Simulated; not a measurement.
Start from KTaO₃ in the cubic perovskite structure (space group Pm-3m, No. 221; a = 4.023 Å). Axes: x, y, z lie along the cube axes.

(Cell as relaxed with PBE.)

Levels (PAW, earlier PAW set): PBE (420 eV, scalar-relativistic without spin-orbit coupling); r2SCAN (500 eV, without spin-orbit coupling).

Each level relaxes its own structure.

| base | PBE | r2SCAN |
|---|---|---|
| volume per atom | 13.02 Å³ | 12.70 Å³ |
| lattice parameter a | 402.3 pm | 398.9 pm |
| band gap | 2.17 eV | 2.64 eV |

One thing is altered: tensor shear ε_xz = +3.87 % (engineering shear γ = 0.0774); the atoms relax in the strained cell.

| quantity | PBE | r2SCAN |
|---|---|---|
| stress (xx, yy, zz, yz, xz, xy; compression positive) | (0.26, 0.18, 0.26, 0.00, -7.74, 0.00) GPa | (withheld) |
| smallest direct gap | 2.43 eV | (withheld) |
| band gap | 1.97 eV | (withheld) |
| energy relative to the base (free energy F) | +24 meV/atom | (withheld) |
| shortest interatomic distance | 201.2 pm | (withheld) |

### Question
Given the PBE results, estimate those of r2SCAN.

### Answer

- stress (xx, yy, zz, yz, xz, xy; compression positive), r2SCAN: (0.30, 0.18, 0.30, 0.00, -8.46, 0.00) GPa
- smallest direct gap, r2SCAN: 2.90 eV
- band gap, r2SCAN: 2.42 eV
- energy relative to the base (free energy F), r2SCAN: +26 meV/atom
- shortest interatomic distance, r2SCAN: 199.5 pm

PBE's smallest direct gap lies 0.47 eV below r2SCAN's; PBE's band gap lies 0.45 eV below r2SCAN's; PBE's energy relative to the base lies 1.6 meV/atom below r2SCAN's; PBE's shortest interatomic distance lies 1.7 pm above r2SCAN's (0.8 %). Neither level is exact; r2SCAN is the comparison here, not a measurement.

Spin-orbit coupling, missing from the scalar runs, can matter with Ta. Stability against distortions was not tested.
